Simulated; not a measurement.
**Short convergence ladders for a (100) slab of N2 (cut from a parent of space group no. 136; 8 atoms in the cell)**

```yaml
crystal:
  lattice:
    - [4.10448, 0.00000, 0.00000]
    - [0.00000, 5.37264, 0.00000]
    - [0.00000, 0.00000, 20.94249]
  atoms:
    - { symbol: N, position: [0.90428, 0.00000, 0.43224] }
    - { symbol: N, position: [0.09572, 0.00000, 0.46976] }
    - { symbol: N, position: [0.40428, 0.50000, 0.37177] }
    - { symbol: N, position: [0.59572, 0.50000, 0.33425] }
    - { symbol: N, position: [0.90428, 0.00000, 0.62823] }
    - { symbol: N, position: [0.09572, 0.00000, 0.66575] }
    - { symbol: N, position: [0.40428, 0.50000, 0.56775] }
    - { symbol: N, position: [0.59572, 0.50000, 0.53024] }
```

Base method: PBEsol, default PAW files made with PBE (plane waves).

Base settings: basis.ecutwfc = 30.9 Ry; kpoints.mp_grid.grid = 6 4 1; hamiltonian.xc = pbesol; hamiltonian.pseudopotentials = {kind: paw} (the program's default PAW files); scf.occupations.method = fermi_dirac; scf.occupations.width = 0.0037 Ry.

The count of work is k-points × plane waves × bands × iterations; it is no time. Core times come from one kind of shared machine, to one figure; runs under 30 s give none.

**The k-point mesh**

Only quantities that move along the ladder and can be compared are tabulated.

```tsv
kpoints.mp_grid.grid	free energy less the last step's (meV/atom)	largest difference of a force vector from the last step's (eV/Å)	gap on the mesh (eV)	count of work / last
2 1 1	3.82	0.042	7.125	0.036
2 2 1	-0.22	0.009	7.108	0.071
3 2 1	0.05	0.001	7.126	0.071
3 3 1	-0.01	0.000	7.126	0.071
4 3 1	0.04	0.000	7.111	0.11
4 4 1	0.02	0.000	7.107	0.16
5 4 1	0.03	0.000	7.114	0.16
6 4 1	0.02	0.000	7.107	0.21
6 5 1	0.04	0.000	7.109	0.21
7 5 1	0.01	0.000	7.112	0.21
8 6 1	0.02	0.000	7.107	0.36
9 7 1	-0.01	0.000	7.110	0.36
11 9 1	0.01	0.000	7.109	0.54
13 10 1	-0.01	0.000	7.109	0.75
15 12 1	0.00	0.000	7.108	1.0
```

Coarsest kpoints.mp_grid.grid that holds the free energy within 2 meV/atom of the last step, with all finer ones: 2 2 1, at 0.071 of the last step's count of work; the step before is off by 3.8 meV/atom.

Coarsest kpoints.mp_grid.grid that holds the forces within 0.005 eV/Å of the last step, with all finer ones: 3 2 1, at 0.071 of the last step's count of work; the step before is off by 0.009 eV/Å.

The gap on the mesh jumps up and down from mesh to mesh; it is no smooth measure of convergence.

**The depth of the slab**

On a (100) slab of N2 (cut from a parent of space group no. 136; 4 atoms in the cell), and deeper slabs.

The mesh stays at the base's, so the ladder's end is converged at best in this setting alone.

Only quantities that move along the ladder and can be compared are tabulated.

```csv
atoms,gap on the mesh (eV),count of work / last,core time / last (rough)
4,7.408,0.051,–
8,7.107,0.14,–
12,6.992,0.26,–
16,6.939,0.40,0.3
20,6.910,0.57,0.5
24,6.893,0.77,0.7
28,6.882,1.0,1
```

Smallest size that holds the gap on the mesh within 0.1 eV of the last step, with all finer ones: 16, at 0.40 of the last step's count of work and about 0.3 of the last step's time; the step before is off by 0.11 eV.

On the base run: the starting cell comes from a database of computed structures (which also holds hypothetical and non-ambient phases and stackings), without a prior relaxation at this level. The slab is cut from that crystal, and its faces are unrelaxed. Its lattice was rescaled by up to half a per cent. Spin polarisation is off, though cut faces can carry moments; a gap of a slab can lie between surface states. In the base run, forces exceed 1 eV/Å.

Keys are those of the program.
